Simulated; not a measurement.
Worked sum: formation energy of BN (wurtzite, P6₃mc) from the elements

Subject: the formation energy of BN (wurtzite, P6₃mc) from the elements. Reaction: B (R-3m) + 1/2 N2 (gas) → BN (wurtzite). Negative: the products are lower in energy. The value is per atom of the solid.

BN (wurtzite, P6₃mc), 4 atoms in the cell, strained: lattice held at the given values. Conventional cell: a = 2.5539 Å, b = 2.5539 Å, c = 4.2268 Å, α = 90.00°, β = 90.00°, γ = 120.00°.

Method: PAW, neutral cells at 0 K with nuclei at rest, on structures from PBE. The program runs with its PAW set soft_1. Other levels take these structures. The lattices are those relaxed with PBE or held as stated, so at other levels the solids can be strained, which adds to the spread. A dispersion term (D3(BJ), or D4 for r2SCAN) was computed beside these levels and is taken off wherever the name lacks it. Space groups of crystals are read within 0.01 Å.

Total energies of the cells in eV, at zero smearing width. They compare only within one column; the weights balance every element.

```tsv
cell	atoms	weight	PBE	RPBE
BN (wurtzite)	4	+6	-1084.49134	-1089.48134
B (R-3m)	12	−1	-1870.99274	-1884.07737
N2 (gas)	2	−6	-768.03289	-771.51486
```

PBE: 6 × (-1084.49134) − (-1870.99274) − 6 × (-768.03289) = -27.758 eV; dividing by 24 atoms gives -1.16 eV/atom.

RPBE: 6 × (-1089.48134) − (-1884.07737) − 6 × (-771.51486) = -23.722 eV; dividing by 24 atoms gives -0.99 eV/atom.

What follows from the PBE value: A formula unit of BN has 2 atoms, so it forms with -1.1566 × 2 = -2.313 eV, or -223.2 kJ/mol at 96.485 kJ/mol per eV.
